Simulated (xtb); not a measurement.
xtb 6.7.1, GFN1-xTB: Co(hfac)2(k2OAc), 36 atoms. The geometry is a generated start, not checked to be a minimum at this level.

run flags: --grad
method: GFN1-xTB
--acc: 1 (default)
--etemp (K): 300 (default)
basis functions: 140
valence electrons: 182

Charge 0 and multiplicity 1 are set for this test and not shown to be the ground state.

One run each on 1 thread. Values of broydamp tried: 0.02, 0.05, 0.1, 0.2, 0.4 (default), 0.6, 0.8, 1.

Q: How does the count of SCC iterations change with broydamp, and where is it least?

A: Fewest SCC iterations, within one of each other: 0.4 (default) with 12, 0.6 with 13. The count rises to 21 at 0.02. All converge to one solution.

```json
[
 {"broydamp": "0.02", "SCC iterations": "21", "end": "same solution"},
 {"broydamp": "0.05", "SCC iterations": "19", "end": "same solution"},
 {"broydamp": "0.1", "SCC iterations": "17", "end": "same solution"},
 {"broydamp": "0.2", "SCC iterations": "15", "end": "same solution"},
 {"broydamp": "0.4 (default)", "SCC iterations": "12", "end": "same solution"},
 {"broydamp": "0.6", "SCC iterations": "13", "end": "same solution"},
 {"broydamp": "0.8", "SCC iterations": "17", "end": "same solution"},
 {"broydamp": "1", "SCC iterations": "18", "end": "same solution"}
]
```
